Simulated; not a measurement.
DFT, HSE06, plane waves, the program's default PAW files: cubic fluorite HfO2, atoms displaced (Hf32O64), 96 atoms. Basis and mesh were picked for this test and aren't claimed converged.

```
Item                                                        Value
-----------------------------  ----------------------------------
cell                           10.16, 10.16, 10.16 Å; 90, 90, 90°
distance to the nearest atom                       2.09 to 2.20 Å
task                                                 single point
k mesh                                                      1×1×1
hamiltonian.xc                                              hse06
kind of files                                                 paw
scf.occupations.method                                      fixed
scf.exx.build                                      pair_densities
output.forces                                                true
memory maximum (--max-ram)                                 600GiB
accuracy                                         medium (default)
basis.precision                                    auto (default)
basis.xc_grid                                         2 (default)
scf.eigensolver.kind                               auto (default)
scf.mixing.algorithm                               auto (default)
scf.mixing.preconditioner                          auto (default)
scf.convergence.dr2_threshold                     1e-07 (default)
scf.lower_state_search                            light (default)
k-points after symmetry                                         1
bands at the start                                            730
electrons                                                    1216
plane waves at Γ                                            20377
cutoff (eV)                                                   420
FFT grid                                                 72×72×72
symmetry operations                                             1
```

Machine: one whole node with four NVIDIA GB200 cards and two Grace (Neoverse V2) sockets of 72 cores, of which 136 in all may be used; each card has its host threads on the socket beside it.

Run on 1 card, 32 host threads, it takes 11 s from launch to exit:

```bash
OMP_NUM_THREADS=32 DFT_TIMINGS=1 dft run --backend cuda --devices 1 --threads 32 --max-ram 600GiB --events-out run.ndjson --runs-dir run.runs --progress --plain run.yaml
```

From its output:

```
precision: basis.precision auto
Crystal: 96 atoms, lattice volume = 1048.772 Å³
Basis set: ecut = 420 eV, 20377 PW (Γ), exchange–correlation on 144×144×144 points (8 copies of the dense FFT grid, shifted against one another)
Bands: 730, of which v1, the nominal top of the filled ones, is band 608 counted from 1 (607 counted from 0)
Symmetry: 1 space group operations
k-points: 1
Initial density: superposition of atomic densities (neutral atoms: chi_scale 0, normalization atom), corrected by the library's trained network
Initial wavefunctions: pseudopotential atomic-orbital guess
Eigensolver: davidson (1 slots)
Memory: 3.18 GiB modelled of 545.45 GiB budget (scf loop, 1 %)
Memory: 2.40 GiB modelled of 545.45 GiB budget (cold-start seed, 0 %)
preconditioner: auto → none
Initial density: handed on by an earlier stage of this run
Initial wavefunctions: those handed on with the density
Memory: 5.70 GiB modelled of 545.45 GiB budget (hybrid cycle, 1 %)
Memory: 6.21 GiB modelled of 545.45 GiB budget (exchange build, 1 %)
Memory: 5.28 GiB modelled of 545.45 GiB budget (energy derivatives, 1 %)
Memory: 7.10 GiB modelled of 545.45 GiB budget (hybrid band-table solve, 1 %)
...
── phase timings ───────────────────────
phase                  total
ace_build             5.242s
diag                  2.430s
published_bands       0.690s
potential             0.147s
density               0.071s
forces                0.050s
mixing                0.031s
complement_search     0.017s
xc_out                0.010s
paw_out               0.009s
energy_assemble       0.002s
fermi                 0.000s
exx_invariance        0.000s
energy                0.000s
hubbard               0.000s
work_function         0.000s
efg                   0.000s
charged_cell          0.000s
Σ                     8.700s
```

Times are medians of repeated runs, from launch to exit, start-up of the cards included. No other job ran on the node; its own services took about 4 cores, and under one core (or 1.5 %) of those that a run was pinned to. Unless noted, each process is bound to its own block of adjacent cores. Build: release build for Arm (Neoverse V2), with CUDA, one process with threads. Other compilers and libraries give other times. Scratch files lie in a memory file system.

Question: What holds this run back, and which change relieves it on the same cores with the result kept within 1.0 meV/atom in energy, 10 meV/Å in forces (largest component)?

Answer: The largest part is building exact exchange (ace_build), 46 % of the time. It holds 4 full builds of exchange (spin channels counted apart), by pair densities in the last cycle, at 1.3 s a build. One change that relieves it (others may too): going from scf.exx.build = pair_densities to scf.exx.build = auto (default), one of the fastest among the values tried that keep the result: 11 s to 6.9 s (1.6× as fast). The largest move is in building exact exchange (ace_build): 5.2 s to 1.1 s. The exchange builds carry the change: 4 full builds at 1.3 s each (pair densities) against 4 at 0.27 s (the build that auto chose). Applications of H to a band go from 60126 to 60127. These two results differ by: energy under 0.001 meV/atom, forces (largest component) 0.0051 meV/Å. Others tried: scf.exx.build = auto_tight (6.9 s); scf.exx.build = auto (default), scf.exx.energy_threshold = 0.001 eV (7.0 s). Repeats scatter by up to 5 %.

Keys are those of the program.
